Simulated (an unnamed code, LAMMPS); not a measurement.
Σ145 (12 1 0) [001] symmetric tilt, annealed from start 1, in Si (diamond structure)

Cell 65.87 × 16.41 × 26.19 Å, Si1368, 1368 atoms. Prepared with modified Tersoff potential of Kumagai et al. (Si.tersoff.mod) (LAMMPS): 40 ps at 1250 K, cooling over 40 ps and minimisation with the cell free along the normal, at the potential's lattice parameter; then scaled to the PBE one. 

That structure was relaxed on with PBE, support functions at accuracy medium on the grid of 420 eV (unnamed code). Basis: localised support functions (accuracy medium) on a full density matrix. k-points: zone centre alone; occupations: Fermi-Dirac, 0.020 eV; spin polarisation not allowed. No spin-orbit coupling.

What does DFT change in the classical structure?

The energy falls by 5.8 meV an atom over 6 steps; atoms move by 0.066 Å root mean square, 0.39 Å at most.
```csv
quantity,classical minimum,after DFT steps
4-fold atoms (%),96.3,96.3
5-fold atoms (%),3.7,3.7
6-fold atoms (%),0.1,0.1
spread of bond angles (°),8.8,8.7
"energy over the crystal(s), each by its own level (eV/atom)",0.100,0.094
```
